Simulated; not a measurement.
Chalcopyrite LiInTe2 was calculated with LDA (plane waves, PAW).

The input as run:

Input:
```yaml
crystal:
  lattice:
    - [-3.1353261195, 3.1353261195, 6.1931298207]
    - [3.1353261195, -3.1353261195, 6.1931298207]
    - [3.1353261195, 3.1353261195, -6.1931298207]
  atoms:
    - { symbol: Li, position: [0.0, 0.0, 0.0] }
    - { symbol: Li, position: [0.75, 0.25, 0.5] }
    - { symbol: In, position: [0.5, 0.5, 0.0] }
    - { symbol: In, position: [0.25, 0.75, 0.5] }
    - { symbol: Te, position: [0.875, 0.887449301, 0.512449301] }
    - { symbol: Te, position: [0.112550699, 0.625, -0.012449301] }
    - { symbol: Te, position: [0.375, 0.362550699, 0.487550699] }
    - { symbol: Te, position: [0.637449301, 0.125, 1.012449301] }
basis:
  ecutwfc: 520
  ecutrho_ratio: 4
  xc_grid: 2
kpoints:
  mp_grid: { grid: [8, 8, 8] }
hamiltonian:
  xc: lda
  dispersion: none
  pseudopotentials: { kind: paw }
scf:
  occupations: { method: fermi_dirac, width: 0.01 }
output:
  forces: true
  stress: true
  eigenvalues: true
relax:
  f_tol: 0.004
  escape_saddle: false
  max_steps: 80
  cell: { stress_tol: 0.02, fix: [volume] }
```

From the output:

```
Relaxation: its limit of steps is 80 (relax.max_steps)
Crystal: 8 atoms, lattice volume = 243.521 Å³
Basis set: ecut = 520 eV, 6531 PW (Γ), exchange–correlation on 120×120×120 points (8 copies of the dense FFT grid, shifted against one another)
Bands: 58, of which v1, the nominal top of the filled ones, is band 48 counted from 1 (47 counted from 0)
Symmetry: 8 space group operations
Space group: I-42d (ITA 122), of the structure as read, at distance tolerance 6.2e-5 Å
k-points: 59 of 512 (time reversal used)
Functional: x = slater, c = lda
SCF iter   1: F=—  HF=-38631.122120 eV  |F-HF|=—  |Δ(HF+E_count)|=         —  Δρ=5.62e-3  dr2=4.16e-2
SCF iter   2: F=—  HF=-38631.100449 eV  |F-HF|=—  |Δ(HF+E_count)|=   2.17e-2  Δρ=2.43e-3  dr2=7.47e-3
  ...
SCF 1 converged in 7 iterations: F = -38631.097663 eV  dr2 = 6.72e-9
Crystal: 8 atoms, lattice volume = 243.521 Å³
Initial density: handed on by an earlier stage of this run
SCF 2 converged in 5 iterations: F = -38631.091648 eV  dr2 = 6.19e-8
  ...
Crystal: 8 atoms, lattice volume = 243.521 Å³
SCF 4 converged in 4 iterations: F = -38631.100753 eV  dr2 = 4.81e-10
Crystal: 8 atoms, lattice volume = 243.521 Å³
Basis set: ecut = 520 eV, 6539 PW (Γ), exchange–correlation on 120×120×120 points (8 copies of the dense FFT grid, shifted against one another)
SCF 5 converged in 6 iterations: F = -38631.100765 eV  dr2 = 3.21e-12
Crystal: 8 atoms, lattice volume = 243.521 Å³
SCF iter   4: F=—  HF=-38631.100764 eV  |F-HF|=—  |Δ(HF+E_count)|=   2.46e-9  Δρ=1.44e-7  dr2=3.38e-11
SCF iter   5: F=-38631.100764 eV  HF=-38631.100764 eV  |F-HF|=1.46e-11  |Δ(HF+E_count)|=  2.91e-11  Δρ=5.23e-8  dr2=4.15e-12
SCF 6 converged in 5 iterations: F = -38631.100764 eV  dr2 = 4.15e-12
SCF converged after 5 iterations
Free energy (F): -38631.100764 eV
Internal energy: -38631.100764 eV  (E = F + TS)
E sigma→0 (E₀):  -38631.100764 eV
Fermi energy:    6.438139 eV
--- Forces (eV/Å), atoms counted from 1 ---
  atom   1  Li     0.00000000     0.00000000     0.00000000
  atom   2  Li     0.00000000    -0.00000000     0.00000000
  atom   3  In    -0.00000000    -0.00000000     0.00000000
  atom   4  In    -0.00000000     0.00000000     0.00000000
  atom   5  Te    -0.00000552    -0.00000000     0.00000000
  atom   6  Te     0.00000000     0.00000552     0.00000000
  atom   7  Te     0.00000552     0.00000000     0.00000000
  atom   8  Te    -0.00000000    -0.00000552     0.00000000
--- Stress (GPa, compression-positive) ---
        0.607250       0.000000       0.000000
       -0.000000       0.607250      -0.000000
        0.000000      -0.000000       0.607124
  P = ⅓ Tr σ = 0.6072 GPa (6.072 kbar)
```

The cell is one volume of an energy–volume scan, off the minimum.

The PAW data were made under PBE.
